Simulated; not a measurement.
Functionals compared on the (10-11) surface of TiB2 in its 1x1 cell (cut with top plane Ti, bottom plane Ti), outermost plane spacing 0.34 Å in the ideal cut (one of several cuts of this face), with 1 Ti a cell over the bulk's ratio, in the program (plane waves, PAW). The structure was relaxed with PBE; the other rows are single points on it. Cutoff 420 eV (500 eV for r2SCAN).

Set-up: 16 atoms, B10Ti6, 10.2 Å thick at the start (thin: gaps and levels are the slab's own); mesh 13x9x1; 0.1 eV smearing; dipole correction on; all atoms relaxed; held to the part of the start's symmetry that mesh and held atoms allow; no spin, no spin-orbit, no U. These notes are the PBE run's.

```json
[
 {"functional": "PBE", "work function of the top face (eV)": "3.42", "rough cost of the single point": "–"},
 {"functional": "LDA", "work function of the top face (eV)": "3.73", "rough cost of the single point": "very roughly 70 core-seconds"},
 {"functional": "PBEsol", "work function of the top face (eV)": "3.49", "rough cost of the single point": "very roughly 80 core-seconds"},
 {"functional": "RPBE", "work function of the top face (eV)": "3.25", "rough cost of the single point": "about 80 core-seconds (a rough figure)"},
 {"functional": "r2SCAN", "work function of the top face (eV)": "3.41", "rough cost of the single point": "around 2.8 core-minutes (rough)"}
]
```

The program is a code for electronic structure.
